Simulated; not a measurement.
Here is the system:

```
CELL_PARAMETERS angstrom
      0.00000     3.12135     3.05892
      3.12135     0.00000     3.05892
      3.12135     3.12135     0.00000
ATOMIC_POSITIONS crystal
  K  0.00000 0.00000 0.00000
  Cl 0.50000 0.50000 0.50000
```

No spin polarisation.

Calculations: plane-wave PAW DFT at the PBEsol level (unnamed code 420 eV), scalar-relativistic without spin-orbit coupling. Γ-centred 9×9×9 mesh, Fermi–Dirac width 0.05 eV.

**Question.** Estimate the stress (xx, yy, zz, yz, xz, xy; compression positive).

**Answer.** (0.14, 0.14, 1.01, 0.00, 0.00, 0.00) GPa.

**Question.** Estimate the gap character.

**Answer.** Direct at Γ.

**Question.** Estimate the band gap.

**Answer.** 5.16 eV.

The cells carry an imposed strain or load. No phonon test of stability was made. The cell was made from KCl in the rock salt structure (space group Fm-3m, No. 225) by this change: uniaxial strain ε_zz = −2.00 %.
